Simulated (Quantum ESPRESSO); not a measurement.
Short convergence ladders for Lu (P-3m1, 2 atoms in the cell)

```yaml
crystal:
  lattice:
    - [1.74125, -3.01593, 0.00000]
    - [1.74125, 3.01593, 0.00000]
    - [0.00000, 0.00000, 5.52225]
  atoms:
    - { symbol: Lu, position: [0.33333, 0.66667, 0.25905] }
    - { symbol: Lu, position: [0.66667, 0.33333, 0.75000] }
```

Base method: PBE, PSlibrary PAW (PBE) pseudopotentials (plane waves; Quantum ESPRESSO 7.5).

Base settings: ecutwfc = 50 Ry; ecutrho = 400 Ry; occupations = smearing; smearing = gaussian; degauss = 0.0073499 Ry; potentials = {Lu: Lu.pbe-spdn-kjpaw_psl.1.0.0.UPF}; K_POINTS = automatic 5 5 3 0 0 0; conv_thr = 1e-09 Ry; mixing_beta = 0.7.

The count of work is k-points × plane waves × bands × iterations; it is no time. Core times come from one kind of shared machine, to one figure; runs under 30 s give none.

**The k-point mesh at a smearing width of 0.02 eV**

In this ladder: degauss = 0.00147 Ry.

Only quantities that move along the ladder and can be compared are tabulated.

```tsv
K_POINTS	free energy less the last step's (meV/atom)	pressure (GPa)	largest difference of a force vector from the last step's (eV/Å)	count of work / last	core time / last (rough)
automatic 4 4 2 0 0 0	15.10	1.38	0.154	0.018	–
automatic 6 6 3 0 0 0	-1.83	-0.14	0.012	0.032	–
automatic 8 8 5 0 0 0	5.51	0.59	0.015	0.077	0.1
automatic 12 12 7 0 0 0	-0.02	0.49	0.004	0.21	0.2
automatic 17 17 10 0 0 0	-0.38	0.40	0.003	0.56	0.4
automatic 21 21 12 0 0 0	0.00	0.41	0.000	1.0	1
```

Coarsest K_POINTS that holds the forces within 0.02 eV/Å of the last step, with all finer ones: automatic 6 6 3 0 0 0, at 0.032 of the last step's count of work; the step before is off by 0.15 eV/Å.

Coarsest K_POINTS that holds the pressure within 0.2 GPa of the last step, with all finer ones: automatic 8 8 5 0 0 0, at 0.077 of the last step's count of work and about 0.1 of the last step's time; the step before is off by 0.55 GPa.

Coarsest K_POINTS that holds the free energy within 1 meV/atom of the last step, with all finer ones: automatic 12 12 7 0 0 0, at 0.21 of the last step's count of work and about 0.2 of the last step's time; the step before is off by 5.5 meV/atom.

**The width of Fermi-Dirac smearing**

In this ladder: smearing = fermi-dirac; K_POINTS = automatic 8 8 5 0 0 0.

Narrow widths need finer meshes than wide ones, so the last steps can hold mesh noise.

Only quantities that move along the ladder and can be compared are tabulated; pressure and forces are left out, as mesh noise rules them at narrow widths.

| degauss | free energy less the last step's (meV/atom) | energy extrapolated to zero width less the last step's (meV/atom) |
|---|---|---|
| 0.073499 Ry | -1800.22 | -266.70 |
| 0.036749 Ry | -508.95 | -57.58 |
| 0.02205 Ry | -188.66 | -26.65 |
| 0.0073499 Ry | 0.00 | 0.00 |

Widest degauss that holds the free energy within 5 meV/atom: not settled: the last two steps still differ by 190 meV/atom, over half the tolerance, so the ladder does not show it.

Widest degauss that holds the energy extrapolated to zero width within 2 meV/atom: not settled: the last two steps still differ by 27 meV/atom, over half the tolerance, so the ladder does not show it.

The extrapolation to zero width removes most of the smearing's effect on the energy.

**The SCF threshold**

The mesh stays at the base's, so the ladder's end is converged at best in this setting alone.

Only quantities that move along the ladder and can be compared are tabulated.

```tsv
conv_thr	free energy less the last step's (meV/atom)	largest difference of a force vector from the last step's (eV/Å)	count of work / last
0.0073 Ry	16.62	1.793	0.14
7.3e-05 Ry	0.16	0.225	0.29
7.3e-07 Ry	0.00	0.024	0.50
7.3e-09 Ry	0.00	0.001	0.64
1e-09 Ry	0.00	0.001	0.64
7.3e-14 Ry	0.00	0.000	1.0
```

Coarsest conv_thr that holds the forces within 0.02 eV/Å of the last step, with all finer ones: 7.3e-09 Ry; the step before is off by 0.024 eV/Å.

Coarsest conv_thr that holds the free energy within 5 meV/atom of the last step, with all finer ones: 7.3e-05 Ry, at 0.29 of the last step's count of work; the step before is off by 17 meV/atom.

On the base run: the starting cell has typed, rounded lattice constants, without a prior relaxation at this level. Its lattice was rescaled by up to half a per cent. One atom was moved a little off its site on purpose. Without a gap this mesh is coarse (it stands for a supercell whose shortest vector is 17 Å).

Left out of this page: 2 runs of the series outside the window shown, repeating another row's setting, or not comparable.
